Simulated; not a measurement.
## TlCl: tensor shear ε_xy = +2.00 %

The reference is TlCl in the CsCl type structure (space group Pm-3m, No. 221; a = 3.900 Å). Axes: x, y, z lie along the cube axes.

One thing is altered: a pure shear with ε_xy = ε_yx = 0.0200, atoms relaxed at fixed cell.

Calculations: PBE, no SOC. Γ-centred 9×9×9 mesh, Fermi–Dirac width 0.05 eV.

| quantity | base | changed | shift |
|---|---|---|---|
| volume per atom | 29.66 Å³ | 29.65 Å³ | -0.01 Å³ |
| space group | Pm-3m (No. 221) | Cmmm (No. 65) | – |
| shortest interatomic distance | 3.378 Å | 3.333 Å | -0.045 Å |
| energy relative to the base (free energy F) | 0 meV/atom | +0.8 meV/atom | +0.8 meV/atom |
| band gap | 2.20 eV | 2.18 eV | -0.013 eV |
| gap character | – | direct at S | – |
| electron mass | 0.18 mₑ along k, 0.31 mₑ across (at X) | 0.18 mₑ along k, 0.31 mₑ across (at X) | – |
| stress (xx, yy, zz, yz, xz, xy; compression positive) | – | (0.04, 0.04, 0.06, 0.00, 0.00, -0.21) GPa | – |

With Tl present, leaving out spin-orbit coupling can change the band edges. The cells carry an imposed strain or load. Masses are band curvatures over ±0.01 Å⁻¹ around the edge. Along k means along the line from Γ to the band edge. Whether these cells are dynamically stable was not tested. k-point labels follow each cell's own Brillouin zone.
